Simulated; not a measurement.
# SiS2 (Ibam, No. 72)

These are revPBE (plane waves, PAW) values and carry that method's errors.

Settings: plane-wave cutoff 520 eV, 8×8×8 k mesh, Fermi–Dirac smearing 0.01 eV, scalar-relativistic PAW data made under PBE.

Cell (relaxed at this level):

```cif
data_S8Si4
_chemical_formula_sum 'Si4 S8'
_space_group_name_H-M_alt 'Ibam'
_space_group_IT_number 72
_space_group_name_Hall '-I 2 2c'
_cell_length_a 7.66640
_cell_length_b 13.36229
_cell_length_c 5.61854
_cell_angle_alpha 90.000
_cell_angle_beta 90.000
_cell_angle_gamma 90.000
loop_
_atom_site_label
_atom_site_type_symbol
_atom_site_symmetry_multiplicity
_atom_site_Wyckoff_symbol
_atom_site_fract_x
_atom_site_fract_y
_atom_site_fract_z
_atom_site_occupancy
Si1 Si 4 a 0.00000 0.00000 0.25000 1
S1 S 8 j 0.15097 0.08659 0.50000 1
```
(The calculation used a cell of 6 atoms; values per cell refer to that cell.)

```json
{
 "band_gap": "3.33 eV (indirect)",
 "smallest_direct_gap_on_the_k_points_sampled": "3.70 eV",
 "Γ–Γ gap": "3.91 eV"
}
```

Note: the cell is over a tenth larger than the published one: the level's own overestimate first of all, though another phase or state, or a fault of the published cell, is possible; the cell has widely spaced layers and the level no dispersion term, so their spacing and the moduli can rest on weak binding.

The computed numbers hold no vibrational or temperature effects.

It cost about 40 core-minutes (a rough figure) of CPU time.
